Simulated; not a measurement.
## PBE against PBEsol: LaAlO3, strain tensor (xx, yy, zz, yz, xz, xy) = (−2.56, +0.03, +0.38, −1.06, +0.57, +1.22) %

Base system: LaAlO$_{3}$ (space group R-3c, No. 167; a = 5.4131 Å, c = 13.1935 Å (hexagonal axes)). Axes: x lies along a and z along c of the hexagonal cell.

(Cell as relaxed with PBE.)

Levels (PAW): PBE (420 eV, no spin-orbit coupling); PBEsol (420 eV, no SOC).

Each level relaxes its own structure.

```
base                      PBE    PBEsol
-------------------  --------  --------
volume per atom      11.16 Å³  10.80 Å³
lattice parameter a   5.413 Å   5.353 Å
band gap              4.02 eV   3.94 eV
```

One thing is altered: strain tensor (xx, yy, zz, yz, xz, xy) = (−2.56, +0.03, +0.38, −1.06, +0.57, +1.22) %, atoms relaxed at fixed cell.

| quantity | PBE | PBEsol |
|---|---|---|
| stress (xx, yy, zz, yz, xz, xy; compression positive) | (9.23, 1.73, 2.33, 2.72, -1.73, -3.04) GPa | ? |
| valence-band top at Γ (three highest levels, from the VBM) | 0.00, -0.26, -0.35 eV | ? |
| valley order (the lowest conduction-band minima on the path, energy above the VBM, named in the base's zone) | Γ 3.88 eV; F (1/2, 1/2, 0) 4.45 eV; F (1/2, 0, 1/2) 4.47 eV; F (0, 1/2, 1/2) 4.49 eV | ? |

Task: Given the PBE results, estimate those of PBEsol.

Result: 
- stress (xx, yy, zz, yz, xz, xy; compression positive), PBEsol: (9.97, 2.01, 2.65, 2.84, -1.84, -3.21) GPa
- valence-band top at Γ (three highest levels, from the VBM), PBEsol: 0.00, -0.27, -0.37 eV
- valley order (the lowest conduction-band minima on the path, energy above the VBM, named in the base's zone), PBEsol: Γ 3.75 eV; F (1/2, 1/2, 0) 4.55 eV; F (1/2, 0, 1/2) 4.57 eV; F (0, 1/2, 1/2) 4.59 eV

Both order the valleys alike. Neither level is exact; PBEsol is the comparison here, not a measurement.

Stability against distortions was not tested.
